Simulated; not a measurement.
# Defect calculation: Sn on the Si site (Sn_Si) in metastable Si (P6_3/mmc)

All values below come from PBE, PAW (plane waves to 420 eV). A supercell of 96 sites (3×2×2 repeats of a cell of 8 atoms) was used; the energies come from a 2×2×2 shifted sampling of its zone. Site at the start: the Si site. Charged cells carry a point-charge image correction with potential alignment at far atoms. Dielectric constants: PBE linear response of the host. Finite-size and sampling errors can reach tenths of an eV here.  Spin–orbit coupling is left out, which counts more for Sn than for the light Si host. Each state is the lowest found from its start.

Formation energies E_f are given with the Fermi level at the valence-band maximum. Chemical conditions: host crystal and elements as references (Δμ(Si) = 0.011 eV, Δμ(Sn) = 0.00 eV; Sn taken from its element, since no compound that bounds it was computed at this level; only phases computed here count, gases as isolated molecules at 0 K). Reference phases: Si: silicon, Sn: beta tin.

Charges with a result: +2, +1, 0, −1, −2. Others weren't obtained, and one of them could lie lower, also by skipping a charge.

```json
[
 {"charge": "+2*", "moment (μB)": "not spin-polarised", "largest move off a lattice site (Å)": "0.19", "image correction with alignment (eV)": "–", "E_f, host crystal and elements as references (eV)": "–"},
 {"charge": "+1*", "moment (μB)": "quenched", "largest move off a lattice site (Å)": "0.19", "image correction with alignment (eV)": "–", "E_f, host crystal and elements as references (eV)": "–"},
 {"charge": "0", "moment (μB)": "not spin-polarised", "largest move off a lattice site (Å)": "0.19", "image correction with alignment (eV)": "0.00", "E_f, host crystal and elements as references (eV)": "0.61"},
 {"charge": "−1*", "moment (μB)": "quenched", "largest move off a lattice site (Å)": "0.19", "image correction with alignment (eV)": "–", "E_f, host crystal and elements as references (eV)": "–"},
 {"charge": "−2*", "moment (μB)": "not spin-polarised", "largest move off a lattice site (Å)": "0.19", "image correction with alignment (eV)": "–", "E_f, host crystal and elements as references (eV)": "–"}
]
```

* At this level the carrier isn't localised at the defect: at charge +2 holes occupy the valence band; at charge +1 holes occupy the valence band; at charge −1 electrons occupy the conduction band; at charge −2 electrons occupy the conduction band. Such a state is shallow or no state of the defect, and this cell gives it no level.

Starting moments that weren't kept: charge +1 began with 1 μB and ended with 0.0; charge −1 began with 1 μB and ended with 0.0.

Flagged in the runs: a doubtful potential alignment, a host whose relaxation on this sampling wasn't shown to rest.

All states together cost around 4 core-hours (rough).
